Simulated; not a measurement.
MgO under load (space group R-3m), the program with PBEsol, rigid bands. Condition of this run: uniaxial stress along [111] of 2 GPa (compression positive) (the target of the relaxation). Band gap 4.63 eV, N_c = 5.43e18 cm⁻³ and N_v = 1.15e20 cm⁻³ at 300 K, conductivity masses of 0.353 mₑ (electrons) and 2.00 mₑ (holes). Take k_BT = 0.02585 eV.

Problem. Find the intrinsic carrier density and the intrinsic Fermi level.

Solution. n_i = √(N_c N_v) exp(−E_g/2k_BT) = 2.50e19 × exp(−89.55) = 3.2e-20 cm⁻³. The level lies (k_BT/2) ln(N_v/N_c) = 39 meV from mid-gap (positive towards the conduction band). Each 0.1 eV added to the gap lowers n_i by a factor of 6.9.

Problem. A film of it is 2 nm thick. Estimate the confinement energies in an infinite well.

Solution. ħ²π²/(2m t²) = 0.376 eV·nm²/(m/mₑ × t²) gives 266 meV for electrons and 47.0 meV for holes, so the gap would widen to about 4.94 eV. Finite barriers and nonparabolic bands lower this, and with several valleys or bands the heaviest mass along the normal sets the lowest level, not this average.

Problem. What thermal injection velocity √(2k_BT/πm) limits a ballistic channel?

Solution. 9.06e6 cm/s for electrons and 3.80e6 cm/s for holes, a ratio of √(m_h/m_e) = 2.38, for dilute carriers.

Rigid bands with the computed gap; masses take one relaxation time for all states. Spin-orbit coupling is left out.
